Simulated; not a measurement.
CdTe (F-43m) under biaxial stress in (111) (compression positive): electron conductivity mass by PBE with spin-orbit coupling, rigid bands (plane waves, PAW). The unloaded cell, whose axes the loads refer to:

```
CdTe
1.0
    0.00000     3.24465     3.24465
    3.24465     0.00000     3.24465
    3.24465     3.24465     0.00000
Cd Te
1 1
Direct
  0.00000   0.00000   0.00000
  0.25000   0.25000   0.25000
```

| biaxial stress in (111) (compression positive) (GPa) | volume per atom (Å³) | electron conductivity mass (mₑ) |
|---|---|---|
| -1 | 34.73 | 0.0622 |
| -0.5 | 34.44 | 0.0629 |
| 0 | 34.16 | ? |
| 0.5 | 33.89 | 0.0661 |
| 1 | 33.62 | 0.0678 |
| 1.5 | 33.36 | 0.0692 |

**Question.** Fit a straight line to ln(electron conductivity mass) against the load over the rows given, and predict the row at 0 GPa.

**Answer.** The means are x̄ = 0.300 GPa and ȳ = -2.7244; Σ(x − x̄)(y − ȳ) = 0.1915 and Σ(x − x̄)² = 4.300, so the slope is 4.45 % per GPa, and the rows given lie within 0.61 % of the line. At 0 GPa the line gives 0.0647 mₑ; the calculation gives 0.0643 mₑ, 0.64 % from it.

Masses are for dilute carriers at 300 K, harmonic means over directions unless an axis is named. Stresses and pressures are the targets of the relaxation. The structure type is held at every load. Geometry: cell and atoms relaxed with PBEsol.
